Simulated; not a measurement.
**How the lattice parameter a of Be (Im-3m, No. 229, 1 atoms in the cell; start mp-20; high-temperature phase) moves with the method**

No measured value is used here.

| level (code) | value (Å) |
|---|---|
| LDA | ___ |
| PBE-D3(BJ) | 2.448 |
| r²SCAN+rVV10 | 2.499 |

Q: What belongs in the gaps?

A: 
- LDA, value (Å): 2.461

LDA, PBE-D3(BJ), r²SCAN+rVV10: the relaxation could not lower the start's symmetry, so the cell can be a saddle point above a distorted one. Cutoffs differ between the levels. The program's density-functional and Hartree–Fock values are scalar-relativistic unless marked +SOC, with PAW data made under PBE.

A start named mp-… is a Materials Project structure, which need not be a measured phase.
